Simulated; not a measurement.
Starting geometry of a relaxation of a model of amorphous Si$_{30}$N$_{40}$W, as a machine-learned potential (CHGNet) left it. It is a model cell: composition and starting density were chosen by hand, and all elements were melted together. Formal charges leave 6 electrons over.

```yaml
crystal:
  lattice:
    - [9.30528, 0.00000, 0.00000]
    - [0.00000, 9.30528, 0.00000]
    - [0.00000, 0.00000, 9.30528]
  atoms:
    - { symbol: Si, position: [0.94814, 0.68108, 0.05952] }
    - { symbol: Si, position: [0.13470, 0.44963, 0.99390] }
    - { symbol: Si, position: [0.44509, 0.97004, 0.95483] }
    - { symbol: Si, position: [0.11756, 0.70887, 0.76372] }
    - { symbol: Si, position: [0.43174, 0.51975, 0.18394] }
    - { symbol: Si, position: [0.85456, 0.24690, 0.10092] }
    - { symbol: Si, position: [0.35570, 0.80454, 0.43914] }
    - { symbol: Si, position: [0.10532, 0.94583, 0.95885] }
    - { symbol: Si, position: [0.17625, 0.55650, 0.27687] }
    - { symbol: Si, position: [0.58381, 0.80735, 0.23768] }
    - { symbol: Si, position: [0.89438, 0.47869, 0.87941] }
    - { symbol: Si, position: [0.48670, 0.78176, 0.71805] }
    - { symbol: Si, position: [0.47747, 0.28836, 0.61415] }
    - { symbol: Si, position: [0.54244, 0.26249, 0.03565] }
    - { symbol: Si, position: [0.27163, 0.20740, 0.84411] }
    - { symbol: Si, position: [0.58935, 0.59190, 0.47444] }
    - { symbol: Si, position: [0.78948, 0.96038, 0.45880] }
    - { symbol: Si, position: [0.61324, 0.62675, 0.97152] }
    - { symbol: Si, position: [0.00800, 0.04901, 0.73816] }
    - { symbol: Si, position: [0.64885, 0.23471, 0.33526] }
    - { symbol: Si, position: [0.01930, 0.20627, 0.39802] }
    - { symbol: Si, position: [0.91132, 0.95087, 0.22933] }
    - { symbol: Si, position: [0.09231, 0.79237, 0.48682] }
    - { symbol: Si, position: [0.86871, 0.47775, 0.31348] }
    - { symbol: Si, position: [0.36725, 0.24482, 0.31794] }
    - { symbol: Si, position: [0.22601, 0.09415, 0.53944] }
    - { symbol: Si, position: [0.66850, 0.09465, 0.82401] }
    - { symbol: Si, position: [0.78965, 0.23980, 0.64294] }
    - { symbol: Si, position: [0.34731, 0.79077, 0.12362] }
    - { symbol: Si, position: [0.92649, 0.51177, 0.56312] }
    - { symbol: N, position: [0.99318, 0.58408, 0.21350] }
    - { symbol: N, position: [0.76083, 0.35409, 0.22932] }
    - { symbol: N, position: [0.41163, 0.87476, 0.27759] }
    - { symbol: N, position: [0.41549, 0.15637, 0.95010] }
    - { symbol: N, position: [0.55670, 0.61813, 0.28804] }
    - { symbol: N, position: [0.23910, 0.90929, 0.53753] }
    - { symbol: N, position: [0.95276, 0.13250, 0.21609] }
    - { symbol: N, position: [0.83027, 0.08406, 0.74091] }
    - { symbol: N, position: [0.31113, 0.41713, 0.27741] }
    - { symbol: N, position: [0.05071, 0.12855, 0.57792] }
    - { symbol: N, position: [0.21089, 0.16429, 0.36892] }
    - { symbol: N, position: [0.51222, 0.75921, 0.53519] }
    - { symbol: N, position: [0.05160, 0.60154, 0.90902] }
    - { symbol: N, position: [0.70793, 0.18334, 0.99271] }
    - { symbol: N, position: [0.77640, 0.55929, 0.45942] }
    - { symbol: N, position: [0.58019, 0.64556, 0.79621] }
    - { symbol: N, position: [0.51403, 0.20468, 0.20392] }
    - { symbol: N, position: [0.04816, 0.87517, 0.79686] }
    - { symbol: N, position: [0.54161, 0.94602, 0.79791] }
    - { symbol: N, position: [0.96681, 0.35714, 0.99948] }
    - { symbol: N, position: [0.79484, 0.60653, 0.98237] }
    - { symbol: N, position: [0.27750, 0.90312, 0.00193] }
    - { symbol: N, position: [0.30578, 0.70409, 0.75654] }
    - { symbol: N, position: [0.11183, 0.11842, 0.88420] }
    - { symbol: N, position: [0.27923, 0.62164, 0.12169] }
    - { symbol: N, position: [0.62014, 0.24154, 0.71766] }
    - { symbol: N, position: [0.00137, 0.39867, 0.42423] }
    - { symbol: N, position: [0.21817, 0.68176, 0.40335] }
    - { symbol: N, position: [0.50112, 0.22794, 0.44845] }
    - { symbol: N, position: [0.48465, 0.47532, 0.58216] }
    - { symbol: N, position: [0.98126, 0.86373, 0.08095] }
    - { symbol: N, position: [0.32462, 0.19277, 0.66581] }
    - { symbol: N, position: [0.02375, 0.66191, 0.61110] }
    - { symbol: N, position: [0.72701, 0.91744, 0.27496] }
    - { symbol: N, position: [0.52355, 0.46016, 0.02811] }
    - { symbol: N, position: [0.25566, 0.38874, 0.87486] }
    - { symbol: N, position: [0.53376, 0.78760, 0.05348] }
    - { symbol: N, position: [0.79054, 0.16942, 0.45730] }
    - { symbol: N, position: [0.87270, 0.40747, 0.70786] }
    - { symbol: N, position: [0.95950, 0.88536, 0.39957] }
    - { symbol: W, position: [0.40611, 0.51107, 0.77977] }
```

Method: PBE, scalar-relativistic without spin-orbit coupling (plane waves to 420 eV, PAW). Sampling: the zone centre alone; Fermi-Dirac width 0.02 eV; no spin polarisation. The cell is held.

Bonds are counted up to Si-Si 2.60 Å, Si-N 2.16 Å, Si-W 2.74 Å, N-N 1.70 Å, N-W 2.56 Å, W-W 3.04 Å. Two cations that share two anions don't count as bonded, nor two that share one unless they lie closer than Si-Si 2.38 Å, Si-W 2.66 Å, W-W 2.95 Å.

Q: What does the relaxation do?

A: The energy falls by 41 meV/atom in 22 steps, and the largest force component goes from 2.84 to 0.011 eV/Å. The calculation finished and met its thresholds. Stress components of up to 5.9 GPa stay. Mean coordination at one set of cut-offs (W counts N alone; Si also counts Si and W, and its rise comes from new Si-Si and Si-W contacts, not from more N): Si 3.93 to 4.00, N 3.05 to 3.05, W 4.00 to 5.00. A later run seeded with moments kept them, so the unpolarised state relaxed here may not be the lowest.

Q: How do the atoms move (Å, apart from the cell's own change and a common shift)?

A: 
```json
[
 {"atom": "Si17", "dx": "0.06", "dy": "-0.90", "dz": "0.15"},
 {"atom": "Si3", "dx": "-0.28", "dy": "0.32", "dz": "-0.28"},
 {"atom": "N68", "dx": "0.07", "dy": "0.43", "dz": "0.09"},
 {"atom": "N64", "dx": "0.11", "dy": "-0.29", "dz": "0.09"},
 {"atom": "Si2", "dx": "-0.08", "dy": "-0.11", "dz": "0.22"},
 {"atom": "Si9", "dx": "-0.03", "dy": "-0.14", "dz": "-0.20"},
 {"atom": "N34", "dx": "-0.09", "dy": "0.23", "dz": "-0.01"},
 {"atom": "Si15", "dx": "-0.11", "dy": "0.17", "dz": "-0.11"},
 {"atom": "N31", "dx": "-0.14", "dy": "0.18", "dz": "0.00"},
 {"atom": "Si21", "dx": "-0.20", "dy": "0.05", "dz": "0.07"},
 {"atom": "N66", "dx": "-0.17", "dy": "0.12", "dz": "-0.04"},
 {"atom": "N67", "dx": "0.12", "dy": "-0.15", "dz": "0.05"},
 {"atom": "N58", "dx": "0.01", "dy": "-0.04", "dz": "-0.18"},
 {"atom": "N57", "dx": "0.06", "dy": "0.11", "dz": "-0.13"},
 {"atom": "Si29", "dx": "0.15", "dy": "0.02", "dz": "-0.08"},
 {"atom": "Si20", "dx": "0.03", "dy": "0.12", "dz": "0.12"},
 {"atom": "Si23", "dx": "0.11", "dy": "-0.11", "dz": "-0.07"},
 {"atom": "N37", "dx": "-0.13", "dy": "-0.02", "dz": "0.11"},
 {"atom": "Si13", "dx": "-0.11", "dy": "0.00", "dz": "0.12"},
 {"atom": "N50", "dx": "-0.13", "dy": "-0.07", "dz": "-0.04"},
 {"atom": "N70", "dx": "0.11", "dy": "-0.10", "dz": "0.00"},
 {"atom": "N62", "dx": "-0.06", "dy": "-0.14", "dz": "-0.02"},
 {"atom": "W71", "dx": "0.08", "dy": "-0.06", "dz": "0.11"},
 {"atom": "N53", "dx": "0.06", "dy": "-0.12", "dz": "0.06"},
 {"atom": "N65", "dx": "-0.01", "dy": "0.02", "dz": "-0.14"},
 {"atom": "N55", "dx": "0.12", "dy": "0.07", "dz": "-0.04"},
 {"atom": "Si24", "dx": "-0.05", "dy": "0.11", "dz": "-0.07"},
 {"atom": "Si10", "dx": "0.06", "dy": "-0.12", "dz": "0.02"},
 {"atom": "Si7", "dx": "0.02", "dy": "-0.06", "dz": "-0.12"},
 {"atom": "N60", "dx": "-0.05", "dy": "0.03", "dz": "0.12"},
 {"atom": "N39", "dx": "0.12", "dy": "0.02", "dz": "0.00"},
 {"atom": "N63", "dx": "0.11", "dy": "-0.04", "dz": "-0.01"},
 {"atom": "Si26", "dx": "-0.03", "dy": "-0.08", "dz": "-0.08"},
 {"atom": "N44", "dx": "-0.06", "dy": "-0.08", "dz": "0.06"},
 {"atom": "N33", "dx": "0.10", "dy": "0.00", "dz": "-0.05"},
 {"atom": "N56", "dx": "-0.03", "dy": "0.06", "dz": "0.09"},
 {"atom": "N59", "dx": "0.01", "dy": "0.07", "dz": "0.08"},
 {"atom": "Si18", "dx": "0.06", "dy": "0.03", "dz": "-0.08"},
 {"atom": "N36", "dx": "0.05", "dy": "-0.09", "dz": "-0.03"},
 {"atom": "N46", "dx": "0.06", "dy": "0.02", "dz": "-0.08"},
 {"atom": "N40", "dx": "-0.05", "dy": "-0.07", "dz": "-0.06"},
 {"atom": "N47", "dx": "0.04", "dy": "0.06", "dz": "0.08"},
 {"atom": "N35", "dx": "0.03", "dy": "-0.06", "dz": "0.07"},
 {"atom": "Si28", "dx": "-0.02", "dy": "0.08", "dz": "0.05"},
 {"atom": "Si22", "dx": "0.03", "dy": "-0.05", "dz": "0.08"},
 {"atom": "N61", "dx": "0.01", "dy": "0.09", "dz": "-0.03"},
 {"atom": "N49", "dx": "-0.05", "dy": "0.06", "dz": "0.05"},
 {"atom": "Si1", "dx": "-0.02", "dy": "0.08", "dz": "-0.04"},
 {"atom": "Si16", "dx": "-0.02", "dy": "0.01", "dz": "0.08"},
 {"atom": "N32", "dx": "-0.04", "dy": "0.06", "dz": "-0.05"},
 {"atom": "N54", "dx": "0.01", "dy": "-0.01", "dz": "-0.08"},
 {"atom": "Si14", "dx": "0.02", "dy": "0.05", "dz": "0.07"},
 {"atom": "N38", "dx": "-0.01", "dy": "0.06", "dz": "0.06"},
 {"atom": "Si6", "dx": "-0.07", "dy": "-0.02", "dz": "0.03"},
 {"atom": "N52", "dx": "0.04", "dy": "0.07", "dz": "-0.01"},
 {"atom": "Si4", "dx": "0.05", "dy": "-0.05", "dz": "0.03"},
 {"atom": "Si25", "dx": "0.02", "dy": "0.04", "dz": "0.06"},
 {"atom": "Si19", "dx": "-0.04", "dy": "-0.03", "dz": "-0.05"},
 {"atom": "Si5", "dx": "0.04", "dy": "0.05", "dz": "-0.03"},
 {"atom": "Si30", "dx": "0.06", "dy": "0.00", "dz": "-0.02"},
 {"atom": "N69", "dx": "0.06", "dy": "0.03", "dz": "-0.01"},
 {"atom": "Si27", "dx": "-0.01", "dy": "0.05", "dz": "0.04"},
 {"atom": "N45", "dx": "0.01", "dy": "0.05", "dz": "0.04"},
 {"atom": "N43", "dx": "-0.01", "dy": "-0.01", "dz": "0.05"},
 {"atom": "N48", "dx": "0.04", "dy": "-0.03", "dz": "-0.01"},
 {"atom": "N51", "dx": "0.02", "dy": "0.02", "dz": "-0.04"},
 {"atom": "Si8", "dx": "0.01", "dy": "0.04", "dz": "-0.02"},
 {"atom": "N42", "dx": "-0.03", "dy": "0.02", "dz": "-0.02"},
 {"atom": "Si12", "dx": "-0.03", "dy": "0.00", "dz": "0.00"},
 {"atom": "N41", "dx": "0.00", "dy": "0.03", "dz": "-0.01"},
 {"atom": "Si11", "dx": "0.01", "dy": "0.01", "dz": "0.00"}
]
```
